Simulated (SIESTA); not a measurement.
SIESTA run on a (001) slab of Na (cut from a parent of space group no. 229; 6 atoms in the cell): self-consistent single point.

Method: GGA PBE, numerical atomic orbitals TZP, PseudoDojo PBE standard norm-conserving potentials (rewritten from UPF to PSML) (SIESTA).

The change in words: atoms moved at random. Reference geometry:
```
CELL_PARAMETERS angstrom
      4.14872     0.00000     0.00000
      0.00000     4.14872     0.00000
      0.00000     0.00000    26.52010
ATOMIC_POSITIONS crystal
  Na 0.00000 0.00000 0.38099
  Na 0.50000 0.50000 0.30166
  Na 0.00000 0.00000 0.53967
  Na 0.50000 0.50000 0.46033
  Na 0.00000 0.00000 0.69834
  Na 0.50000 0.50000 0.61901
```

Reference input (self-consistent single point, DFT, GGA PBE, numerical atomic orbitals TZP, PseudoDojo PBE standard norm-conserving potentials (rewritten from UPF to PSML)): XC.functional = GGA; XC.authors = PBE; potentials = PseudoDojo PBE standard; PAO.BasisSize = TZP; PAO.EnergyShift = 0.01 Ry; MeshCutoff = 350 Ry; kgrid.MonkhorstPack = 5 5 1; OccupationFunction = MP; OccupationMPOrder = 0; ElectronicTemperature = 0.272 eV; MaxSCFIterations = 150; SCF.Mixer.Method = Pulay. This run's input differs from it in these lines:

```diff
@@ -17,8 +17,8 @@
 %block AtomicCoordinatesAndAtomicSpecies
-     0.000000000    0.000000000   10.103998979  1
-     2.074358000    2.074358000    8.000000326  1
-     0.000000000    0.000000000   14.312102367  1
-     2.074358000    2.074358000   12.208103713  1
-     0.000000000    0.000000000   18.520099674  1
-     2.074358000    2.074358000   16.416101021  1
+     0.018254350    0.026153506   10.023457436  1
+     2.049287309    2.113762505    8.004110941  1
+    -0.014781875    0.001095261   14.362517077  1
+     2.117707933    2.047295926   12.156575159  1
+     0.017590556   -0.019229299   18.564070000  1
+     2.035011577    2.053991953   16.449701987  1
 %endblock AtomicCoordinatesAndAtomicSpecies
```

Output, abridged:

```
        iscf     Eharris(eV)        E_KS(eV)     FreeEng(eV)     dDmax    Ef(eV) dHmax(eV)
   scf:    1    -7458.474143    -7458.145129    -7458.298403  0.861809 -2.986584  3.691206
   scf:    2    -7456.137563    -7458.114881    -7458.252228  0.155924 -2.634318  6.082989
   scf:    3    -7458.794259    -7458.711408    -7458.852680  0.037298 -2.784783  1.707307
   scf:    4    -7458.535013    -7458.672730    -7458.812569  0.057461 -2.771561  2.388568
   scf:    5    -7458.800698    -7458.771603    -7458.907960  0.123624 -2.730639  0.352129
   [... 2 lines left out ...]
   scf:    8    -7458.771845    -7458.771988    -7458.911102  0.000549 -2.765702  0.007448
   scf:    9    -7458.772037    -7458.772014    -7458.911105  0.000588 -2.766648  0.001590
   scf:   10    -7458.772017    -7458.772015    -7458.911105  0.000104 -2.766693  0.000955
   scf:   11    -7458.772014    -7458.772015    -7458.911105  0.000049 -2.766692  0.000704
SCF Convergence by DM+H criterion
max |DM_out - DM_in|         :     0.0000493126
max |H_out - H_in|      (eV) :     0.0007036591
SCF cycle converged after 11 iterations

Using DM_out to compute the final energy and forces

siesta: E_KS(eV) =            -7458.7720

siesta: E_KS - E_eggbox =     -7458.7720

siesta: Atomic forces (eV/Ang):
     1   -0.015849   -0.025583    0.040288
     2    0.021502   -0.006870   -0.123571
     3    0.021680   -0.021131   -0.098963
     4   -0.031255    0.034765    0.074282
     5   -0.058715    0.039511    0.080428
     6    0.039260    0.022482    0.008581
   Tot   -0.023377    0.043173   -0.018953
   Max    0.123571
   Res    0.052873    sqrt( Sum f_i^2 / 3N )
   Max    0.123571    constrained

   [... lines left out ...]
siesta: FreeEng =     -7458.911105
   [... lines left out ...]

siesta: Cell volume =        456.459836 Ang**3

siesta: Pressure (static):
siesta:                Solid            Molecule  Units
siesta:          -0.00000480         -0.00001211  Ry/Bohr**3
siesta:          -0.00044062         -0.00111169  eV/Ang**3
siesta:          -0.70594532         -1.78111881  kBar

siesta: Electric dipole (a.u.)  =    0.000000    0.000000    0.004309
siesta: Electric dipole (Debye) =    0.000000    0.000000    0.010953
```

The run converged in 11 iterations. Against the reference run the free energy goes up by 2.0 meV/atom and the largest force goes from 0.085 to 0.126 eV/Å.

The starting cell comes from a database of computed structures (which also holds hypothetical and non-ambient phases and stackings), without a prior relaxation at this level. The slab is cut from that crystal, and its faces are unrelaxed. Its lattice was rescaled in the plane by a random factor within 2.5 % of one. For this run, on top of that: atoms moved at random. Values carry the incompleteness of an atom-centred basis.

Cost on one core of a shared machine: roughly 30 s.
